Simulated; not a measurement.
Consider interstitial H in RbAlF4 (P4/mmm), charge state +1. Level of theory: PBE, PAW (plane waves to 420 eV).

108-site cell at the relaxed PBE lattice, the Γ point alone, smearing 0.01 eV, spin-restricted, no finite-size correction. Energies are static. The charge state is imposed; whether it is stable for some Fermi level was not computed. Sites that were not tried may lie lower.

Barriers: single points on a 2×2×2 k-point mesh shifted by half a step at the bands' geometries.

Relaxed starting cell (atoms counted from 1):

```
Al18Rb18F72H
1.0
   11.15734     0.00000     0.00000
    0.00000    11.15734     0.00000
    0.00000     0.00000    12.81145
Rb Al F H
18 18 72 1
Cartesian
  0.00131  -0.00399  -0.05997
  0.00513  -0.00694   6.15865
  0.00560   3.70821  -0.04329
  0.00243   3.54407   6.83193
  0.00649   7.43973  -0.05166
  0.00222   7.59977   6.83343
  3.72386  -0.00607   0.02402
  3.72553  -0.00603   6.37214
  3.76002   3.67611  -0.12029
  3.76273   3.65894   6.42778
  3.75943   7.47056  -0.12017
  3.76352   7.48666   6.43205
  7.43222  -0.00657   0.02890
  7.43737  -0.00578   6.36962
  7.40499   3.67660  -0.12842
  7.39695   3.65862   6.42109
  7.40662   7.46882  -0.12465
  7.39700   7.48710   6.42734
  1.85942   1.85980   3.19468
  1.86936   1.83799   9.59919
  1.85764   5.57422   2.93093
  1.86843   5.57280   9.47932
  1.85949   9.28800   3.19404
  1.86954   9.30840   9.59871
  5.58092   1.86117   3.21436
  5.58231   1.84551   9.61471
  5.57916   5.57378   3.34545
  5.58183   5.57263   9.64018
  5.58107   9.28620   3.21070
  5.58235   9.30067   9.60994
  9.30249   1.85905   3.19844
  9.29483   1.83816   9.60477
  9.30218   5.57315   2.93334
  9.29499   5.57303   9.48455
  9.30253   9.28748   3.19666
  9.29464   9.30848   9.60288
  1.83373   2.02419   4.96795
  1.83272   1.97829  11.37058
  1.16204   5.57511   4.72936
  1.69918   5.57327  11.23680
  1.83744   9.12086   4.96651
  1.83625   9.16771  11.37005
  5.57430   1.76569   4.99295
  5.57411   1.78387  11.39657
  5.57556   5.57802   5.11660
  5.57514   5.57942  11.42849
  5.57538   9.37774   4.98907
  5.57574   9.35462  11.39139
  9.33506   2.01673   4.97290
  9.33993   1.97569  11.37667
 10.00998   5.57588   4.73574
  9.47018   5.57551  11.24293
  9.33078   9.12597   4.97020
  9.33518   9.16852  11.37449
  1.87877   1.74848   1.42404
  1.89982   1.70461   7.82117
  2.19715   5.57105   1.21712
  2.00575   5.57331   7.67879
  1.87549   9.40137   1.42399
  1.89695   9.44156   7.82064
  5.58855   1.96189   1.44208
  5.58992   1.90542   7.83430
  5.58288   5.56926   1.59214
  5.58863   5.56648   7.87003
  5.58679   9.18949   1.43792
  5.58867   9.24683   7.82875
  9.27561   1.75784   1.42760
  9.25672   1.70906   7.82703
  8.95499   5.56848   1.22184
  9.15008   5.57136   7.68508
  9.28089   9.39137   1.42614
  9.26119   9.43957   7.82510
  1.87831  -0.00428   3.38031
  1.86142  -0.00557   9.77156
  1.82014   3.75296   3.03827
  1.85496   3.70849   9.42538
  1.81963   7.39381   3.03306
  1.85510   7.43760   9.42552
  5.58223  -0.00488   3.09704
  5.58238  -0.00560   9.53817
  5.58116   3.73437   3.36051
  5.58225   3.71185   9.68134
  5.58186   7.41311   3.35000
  5.58205   7.43392   9.66484
  9.28348  -0.00516   3.37117
  9.30341  -0.00556   9.77378
  9.33972   3.75438   3.05053
  9.30871   3.70897   9.43598
  9.33914   7.39166   3.04262
  9.30846   7.43746   9.43120
  0.00172   1.83500   3.17080
  0.00342   1.85944   9.54191
 -0.00124   5.57199   2.49338
  0.00228   5.57329   9.24886
  0.00205   9.31292   3.17515
  0.00351   9.28599   9.54580
  3.71622   1.88595   3.21954
  3.72274   1.86128   9.62241
  3.60810   5.57357   3.48362
  3.71399   5.57272   9.64225
  3.71577   9.26213   3.21557
  3.72279   9.28534   9.61804
  7.44620   1.88598   3.23774
  7.44161   1.86119   9.64172
  7.55398   5.57366   3.49422
  7.45015   5.57308   9.65981
  7.44649   9.26207   3.23021
  7.44162   9.28522   9.63360
  0.00041   5.57475   4.68756
```
Cell charge +1.

End state 1 differs by these moves (Å; atoms that move under 0.25 Å are left out):

| atom | element | Δx | Δy | Δz |
|---|---|---|---|---|
| 2 | Rb | 0.05 | 0.04 | 0.27 |
| 4 | Rb | 0.06 | 0.13 | -0.40 |
| 12 | Rb | -0.04 | -0.05 | -0.28 |
| 18 | Rb | -0.12 | -0.05 | 0.40 |
| 21 | Al | 0.00 | 0.00 | 0.26 |
| 35 | Al | 0.00 | 0.00 | -0.27 |
| 39 | F | 0.53 | 0.02 | 0.24 |
| 51 | F | -0.70 | 0.71 | 0.00 |
| 53 | F | -0.03 | -0.53 | -0.24 |
| 57 | F | -0.23 | -0.01 | 0.21 |
| 69 | F | 0.34 | -0.34 | 0.00 |
| 71 | F | 0.03 | 0.24 | -0.21 |
| 87 | F | -0.04 | 0.07 | 0.44 |
| 89 | F | -0.04 | 0.04 | -0.55 |
| 93 | F | -0.04 | 0.04 | 0.55 |
| 105 | F | -0.07 | 0.04 | -0.44 |
| 109 | H | -1.85 | 1.86 | 0.00 |

Q: What is the computed forward and backward barriers to end state 1 (PBE, PAW)?

A: forward 0.70 eV, backward 0.70 eV; at the saddle point atom 109 has neighbours F at 0.95 Å. The check of the saddle point's order was inconclusive, and it lies on a symmetry element of the cell, where a band can be held.
